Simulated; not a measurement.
The reference is PtS (space group P4_2/mmc, No. 131; a = 3.475 Å, c = 6.067 Å). Axes: x, y, z lie along a, b, c of the conventional cell.

It is then changed as follows: uniaxial strain ε_yy = −4.76 %, all other strain components held at zero, atoms relaxed at fixed cell.

Levels (PAW): PBEsol (420 eV, scalar-relativistic without spin-orbit coupling); PBEsol+SOC (420 eV, with spin-orbit coupling).

The geometry is relaxed with PBEsol.

- PBEsol width of the top valence band = 1.90 eV
- PBEsol band gap = 0.34 eV
- PBEsol electron mass = 0.34 mₑ along x, 0.48 mₑ along y, 0.24 mₑ along z (off the special points)

With PBEsol+SOC at the same geometry, the width of the top valence band increases by 0.14 eV (1.90 eV → 2.04 eV); the band gap drops by 0.04 eV to 0.30 eV; the hole mass is 0.49 mₑ along x, 0.062 mₑ along y, 2.7 mₑ along z (at S); the electron mass goes from 0.34 mₑ along x, 0.48 mₑ along y, 0.24 mₑ along z (off the special points) to 0.38 mₑ along x, 0.54 mₑ along y, 0.27 mₑ along z (off the special points).

Single points use the geometry relaxed with PBEsol. Differences between runs with and without spin-orbit coupling are approximate. Spin-orbit coupling, missing from the scalar runs, can matter with Pt. Masses are band curvatures over ±0.01 Å⁻¹ around the edge. Whether these cells are dynamically stable was not tested. k-point labels follow each cell's own Brillouin zone.
